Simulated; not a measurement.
The reference is GeTe (space group R3m, No. 160; a = 4.187 Å, c = 11.060 Å (hexagonal axes); layered).

Level of theory: r2SCAN (PAW, no SOC).

One change was made to it. Results:

```tsv
quantity	base	after
density	5.94 g/cm³	10.26 g/cm³
shortest interatomic distance	2.815 Å	2.531 Å
```

### Question
Which change produced these results?
(A) pressure 7 GPa
(B) pressure 15 GPa
(C) pressure 75 GPa
(D) pressure 30 GPa

### Answer
C, pressure 75 GPa. For comparison, the density in the other runs: pressure 7 GPa gives 6.88 g/cm³; pressure 15 GPa gives 7.61 g/cm³; pressure 30 GPa gives 8.52 g/cm³.

A case with no gap was solved on a k-mesh chosen for an insulator, which is coarse for it. Load acts through the strain it causes; cell and atoms are relaxed under it. No phonon test of stability was made. No other phases were tried under pressure. All final runs are without spin polarisation. Along this pressure series the structure jumps between pressure 7 GPa and pressure 15 GPa; cells beyond that are another form of it. No dispersion term is included, though the crystal is made of layers, chains or molecules, so its spacings can come out too wide.
